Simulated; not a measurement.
Band edges of wurtzite ZnO (P6_3mc) under hydrostatic pressure

Cell and atoms are relaxed with PBEsol to each stress (compression positive); bands and masses by r2SCAN with spin-orbit coupling, rigid bands (plane waves, PAW).

```
CELL_PARAMETERS angstrom
      3.22991     0.00000     0.00000
     -1.61495     2.79718     0.00000
      0.00000     0.00000     5.21468
ATOMIC_POSITIONS crystal
  Zn 0.33333 0.66667 0.99805
  Zn 0.66667 0.33333 0.49805
  O  0.33333 0.66667 0.37695
  O  0.66667 0.33333 0.87695
```

| stress (GPa) | ln(V/V₀) (%) | gap (eV) | mean mₑ* |
|---|---|---|---|
| -6.60 | 5.09 | 1.145 | 0.196 |
| -4.40 | 3.26 | 1.173 | 0.200 |
| -2.20 | 1.57 | 1.198 | 0.20 |
| 0 | 0 | 1.220 | 0.21 |
| 2.20 | -1.47 | 1.242 | 0.21 |
| 4.40 | -2.85 | 1.261 | 0.21 |
| 8.80 | -5.39 | 1.297 | 0.22 |
| 13.20 | -7.68 | 1.328 | 0.22 |

 Masses are conductivity masses at 300 K in electron masses, harmonic means over x, y and z.

### Question
Estimate the bulk modulus from the two loads next to zero.

### Answer
B ≈ −Δp/Δln V = 4.40 GPa/3.04 % = 145 GPa (PBEsol), a mean over this interval.

### Question
How fast does the gap move on either side of zero load?

### Answer
Under tension, (1.173 − 1.220) eV over -4.40 GPa = 11 meV/GPa, or about -1.4 eV per unit ln V; under compression, (1.261 − 1.220) eV over 4.40 GPa = 9 meV/GPa, or about -1.4 eV per unit ln V. Over the whole table the slope per GPa falls from tension to compression, while the slope per unit ln V changes much less: the crystal stiffens, so each further GPa changes the volume less.

Masses are those of dilute carriers in rigid bands with one relaxation time, without polarons. Third decimals of gaps are kept for the arithmetic. Every relaxation keeps the wurtzite phase (space group P6_3mc under this load), so a transition, a distortion that breaks the symmetry or fracture can't show.
